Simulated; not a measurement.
We consider Na₃SbSe₄ (I-43m, No. 217, 8 atoms in the cell; start COD 7222865), described by G0W0@PBEsol (plane waves, hard PAW, contour deformation, complete-basis limit).

Run with largest k mesh 4×4×4 (not extrapolated in the mesh).

Cell (measured lattice):

```cif
data_Na3SbSe4
_chemical_formula_sum 'Sb1 Se4 Na3'
_space_group_name_H-M_alt 'P 1'
_space_group_IT_number 1
_cell_length_a 6.49606
_cell_length_b 6.49606
_cell_length_c 6.49606
_cell_angle_alpha 109.471
_cell_angle_beta 109.471
_cell_angle_gamma 109.471
loop_
_space_group_symop_operation_xyz
  'x, y, z'
loop_
_atom_site_label
_atom_site_type_symbol
_atom_site_fract_x
_atom_site_fract_y
_atom_site_fract_z
_atom_site_occupancy
Sb1 Sb 0.00000 0.00000 0.00000 1
Se1 Se 0.38040 0.38040 0.38040 1
Se2 Se 0.61960 0.00000 0.00000 1
Se3 Se 0.00000 0.00000 0.61960 1
Se4 Se 0.00000 0.61960 0.00000 1
Na1 Na 0.00000 0.50000 0.50000 1
Na2 Na 0.50000 0.00000 0.50000 1
Na3 Na 0.50000 0.50000 0.00000 1
```

Question: Predict the band gap.

Answer: 
* **band gap**: 2.45 eV

Note: the file's cell can be that of a phase stable at another temperature; cell and atoms aren't relaxed at this level; the gap holds a correction of +0.04 eV to the complete basis.

Spin–orbit coupling is not included; with these elements it can move the gap by several tenths of an eV or more.

The computed numbers hold no vibrational or temperature effects.
